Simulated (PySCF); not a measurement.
A working PySCF input for MgS (F-43m, 2 atoms in the cell) (DFT LDA, Gaussian basis gth-dzvp-molopt-sr, GTH pseudopotentials gth-pade, FFT density fitting with multigrid):

```python
import numpy as np
from pyscf.pbc import gto, scf, dft

cell = gto.Cell()
cell.build(
    a=np.array([[0, 5.35382088, 5.35382088],
              [5.35382088, 0, 5.35382088],
              [5.35382088, 5.35382088, 0]]),
    atom='''
Mg              0              0              0
S      8.03073132     8.03073132     8.03073132
''',
    unit='Bohr',
    basis='gth-dzvp-molopt-sr',
    pseudo='gth-pade',
    ke_cutoff=350,
    precision=1e-06,
    max_memory=2000,
    verbose=4,
)

kpts = cell.make_kpts([2, 2, 2])
kmf = dft.KRKS(cell, kpts).multigrid_numint()
kmf.xc = 'lda,pw'
kmf.conv_tol = 1e-08
kmf.max_cycle = 30
kmf.kernel()

res = dict(e_tot=kmf.e_tot, converged=kmf.converged, nao=cell.nao, mesh=cell.mesh, nelectron=cell.nelectron)
np.savez('results.npz', **res)
eps, occ = np.array(kmf.mo_energy), np.array(kmf.mo_occ)
nk = len(kmf.kpts)
res.update(mo_energy=eps, mo_occ=occ)
print('electrons per cell = %.6f' % (occ.sum() / nk))
full = 1.0
print('highest filled level = %.6f Ha, lowest empty level = %.6f Ha' % (eps[occ > full].max(), eps[occ <= full].min()))
np.savez('results.npz', **res)
```

The run converged: free energy E − TS -1998.6801 eV; top of the valence band (on the code's own zero) 3.28 eV; gap on the k-point mesh 2.81 eV. Each of these slips is then made, one at a time:

(1)
```diff
-    pseudo='gth-pade',
+    pseudo='gth-pbe',
```

(2)
```diff
-kmf.max_cycle = 30
+kmf.max_cycle = 3
```

Predict the outcome of each change.


(1) Potentials made for another functional. The run converged in 6 iterations without an error; against the sound input the gap on the mesh goes from 2.813 to 2.798 eV.

(2) An iteration limit that is too low. The run ended unconverged after 3 iterations.

The starting cell comes from a database of computed structures (which also holds hypothetical and non-ambient phases and stackings), without a prior relaxation at this level. Values carry the incompleteness of an atom-centred basis. The mesh is very coarse (it stands for a supercell whose shortest vector is 8 Å): a converged loop gives no converged values here.

Left out of this page: 2 runs of the series outside the window shown, repeating another row's setting, or not comparable; 1 run of the series held back from this collection; 1 run of the series with a known weakness of the program.
